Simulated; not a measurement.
ZnTe (I-4m2), PBEsol with spin-orbit coupling, rigid bands: Condition of this run: biaxial stress xx = yy = -2 GPa (compression positive) (the target of the relaxation). band gap 0.72 eV, N_c = 5.17e17 cm⁻³ and N_v = 3.64e18 cm⁻³ at 300 K, conductivity masses along z (a = (0.00, 3.14, 2.92) Å; b = (3.14, 0.00, 2.92) Å; c = (3.14, 3.14, 0.00) Å) of 0.0755 mₑ (electrons) and 0.175 mₑ (holes). Take k_BT = 0.02585 eV.

Problem. A film of it is 8 nm thick, with its normal along the direction named. Estimate the confinement energies in an infinite well.

Solution. ħ²π²/(2m t²) = 0.376 eV·nm²/(m/mₑ × t²) gives 77.8 meV for electrons and 33.6 meV for holes, so the gap would widen to about 0.83 eV. Finite barriers and nonparabolic bands lower this, and with several valleys or bands degenerate at the edge (biaxial stress splits the valence bands) the heaviest mass along the normal sets the lowest level, not this average.

Problem. What thermal injection velocity √(2k_BT/πm) limits a ballistic channel along the direction named?

Solution. 1.96e7 cm/s for electrons and 1.29e7 cm/s for holes, a ratio of √(m_h/m_e) = 1.52, for dilute carriers.

Problem. What built-in voltage has an abrupt junction with N_A = 1e16 and N_D = 1e17 cm⁻³, all dopants ionised?

Solution. V_bi = E_g/e − (k_BT/e) ln(N_c N_v/(N_A N_D)) = 0.72 − 0.02585 × 7.54 = 0.53 V. It follows the computed gap one for one.

Rigid, parabolic bands with the computed gap; masses take one relaxation time for all states.
